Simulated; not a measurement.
# ZnTe under a change: x(Cd) = 0.25, 8 atoms, R3m

The reference is ZnTe in the zinc blende structure (space group F-43m, No. 216; a = 6.113 Å).

The other end (x = 1) is CdTe in the zinc blende structure (space group F-43m, No. 216): 35.25 Å³/atom, gap 1.17 eV.

Modification: a fraction x = 0.25 of the Zn sites is given to Cd, ordered in a cell of 8 atoms (starting symmetry R3m) and fully relaxed.

The values are results of Kohn–Sham DFT with the r2SCAN functional, run with PAW and 500 eV plane waves, no spin-orbit coupling, not measurements. Settings: 9×9×9 k-points, 0.05 eV Fermi–Dirac smearing.

| quantity | base | changed | shift |
|---|---|---|---|
| density | 5.61 g/cm³ | 5.64 g/cm³ | +0.03 g/cm³ |
| shortest interatomic distance | 2.647 Å | 2.642 Å | -0.005 Å |
| band gap | 1.79 eV | 1.40 eV | -0.39 eV |
| gap character (in this cell's own zone, which can be folded) | direct at Γ | direct at Γ | – |
| valence-band top at Γ (three highest levels, from the VBM) | 0.00, 0.00, 0.00 eV | 0.00, 0.00, -0.18 eV | – |
| mixing energy | – | +16 meV/atom | – |
| bowing parameter b of this ordering, from Eg = [1−x] Eg[0] + x Eg[1] − b x [1−x] | – | 1.3 eV | – |
| mean first-shell distances | – | Zn–Te 2.667 Å (end compound 2.647 Å), Cd–Te 2.790 Å (end compound 2.840 Å) | – |

Final structure:

```yaml
crystal:
  lattice:
    - [2.19606, 1.26790, 14.44425]
    - [-2.19606, 1.26790, 14.44425]
    - [0.00000, -2.53580, 14.44425]
  atoms:
    - { symbol: Te, position: [0.93893, 0.93893, 0.93893] }
    - { symbol: Te, position: [0.19182, 0.19182, 0.19182] }
    - { symbol: Te, position: [0.43377, 0.43377, 0.43377] }
    - { symbol: Te, position: [0.68634, 0.68634, 0.68634] }
    - { symbol: Zn, position: [0.00005, 0.00005, 0.00005] }
    - { symbol: Zn, position: [0.25279, 0.25279, 0.25279] }
    - { symbol: Cd, position: [0.49884, 0.49884, 0.49884] }
    - { symbol: Zn, position: [0.74746, 0.74746, 0.74746] }
```

These are small ordered cells, not random alloys; other orderings at the same x differ. Spin-orbit coupling, missing from the scalar runs, can matter with Te. No phonon test of stability was made. k-point labels follow each cell's own Brillouin zone.
